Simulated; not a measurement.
Start of a relaxation of Ba(Zr,Sn)S3 alloy cell Ba2SnZrS6 (GdFeO3-type perovskite start), prepared with a machine-learned potential:

```
CELL_PARAMETERS angstrom
     -7.21876    -0.01122    -7.11393
      7.21637     0.00996    -7.11151
     -0.01488   -10.12079    -0.00089
ATOMIC_POSITIONS crystal
  Ba 0.46208 0.51838 0.74698
  Ba 0.95737 0.02049 0.75518
  Ba 0.54263 0.47951 0.24482
  Ba 0.03792 0.98162 0.25302
  Ba 0.02360 0.46326 0.24839
  Ba 0.52122 0.96101 0.24942
  Ba 0.97878 0.53899 0.75058
  Ba 0.47640 0.03674 0.75161
  Sn 0.25000 0.25000 0.00000
  Sn 0.75000 0.75000 0.00000
  Zr 0.25000 0.75000 0.00000
  Sn 0.75000 0.25000 0.00000
  Zr 0.25000 0.75000 0.50000
  Zr 0.75000 0.25000 0.50000
  Zr 0.25000 0.25000 0.50000
  Sn 0.75000 0.75000 0.50000
  S  0.71292 0.70086 0.74948
  S  0.21395 0.20763 0.74672
  S  0.28605 0.29237 0.25328
  S  0.78708 0.79914 0.25052
  S  0.20980 0.72044 0.25067
  S  0.70749 0.21367 0.25265
  S  0.79251 0.28633 0.74735
  S  0.29020 0.77956 0.74933
  S  0.99933 0.19977 0.04077
  S  0.49568 0.70330 0.03707
  S  0.00432 0.79670 0.96293
  S  0.50067 0.30023 0.95923
  S  0.20337 0.50226 0.96292
  S  0.69857 0.99821 0.95916
  S  0.80143 0.50179 0.04084
  S  0.29663 0.99774 0.03708
  S  0.79465 0.49762 0.45947
  S  0.29199 0.00051 0.46549
  S  0.20801 0.49949 0.53451
  S  0.70535 0.00238 0.54053
  S  0.00465 0.79586 0.53939
  S  0.50026 0.29017 0.53562
  S  0.99974 0.20983 0.46438
  S  0.49535 0.70414 0.46061
```

Level of theory: PBE (plane waves to 420 eV, PAW). No spin–orbit coupling. Its k-point mesh 2×2×2, Fermi–Dirac width 0.01 eV.

Held fixed: nothing of the cell; free forces relaxed under 0.03 eV/Å.

### Question
What does it relax into, and how much energy is released?

### Answer
The energy falls by 0.165 eV, and the end has space group P-1.

```
CELL_PARAMETERS angstrom
     -7.18306    -0.04573    -7.05610
      7.19344     0.03897    -7.06664
     -0.05944   -10.06381    -0.00479
ATOMIC_POSITIONS crystal
  Ba 0.45878 0.51851 0.74226
  Ba 0.95925 0.02384 0.75308
  Ba 0.54075 0.47616 0.24692
  Ba 0.04122 0.98149 0.25774
  Ba 0.03004 0.46657 0.25194
  Ba 0.51991 0.96238 0.25284
  Ba 0.98009 0.53762 0.74716
  Ba 0.46996 0.03343 0.74806
  Sn 0.25000 0.25000 0.00000
  Sn 0.75000 0.75000 0.00000
  Zr 0.25000 0.75000 0.00000
  Sn 0.75000 0.25000 0.00000
  Zr 0.25000 0.75000 0.50000
  Zr 0.75000 0.25000 0.50000
  Zr 0.25000 0.25000 0.50000
  Sn 0.75000 0.75000 0.50000
  S  0.71073 0.69983 0.74950
  S  0.21293 0.21084 0.74828
  S  0.28707 0.28916 0.25172
  S  0.78927 0.80017 0.25050
  S  0.21718 0.72161 0.25040
  S  0.70932 0.21418 0.25166
  S  0.79068 0.28582 0.74834
  S  0.28282 0.77839 0.74960
  S  0.00005 0.20090 0.04558
  S  0.49759 0.70497 0.03794
  S  0.00241 0.79503 0.96206
  S  0.49995 0.29910 0.95442
  S  0.20549 0.50121 0.96089
  S  0.69717 0.99961 0.95740
  S  0.80283 0.50039 0.04260
  S  0.29451 0.99879 0.03911
  S  0.79550 0.49838 0.46112
  S  0.28900 0.99975 0.46828
  S  0.21100 0.50025 0.53172
  S  0.70450 0.00162 0.53888
  S  0.00157 0.79632 0.53998
  S  0.49968 0.28636 0.53199
  S  0.00032 0.21364 0.46801
  S  0.49843 0.70368 0.46002
```
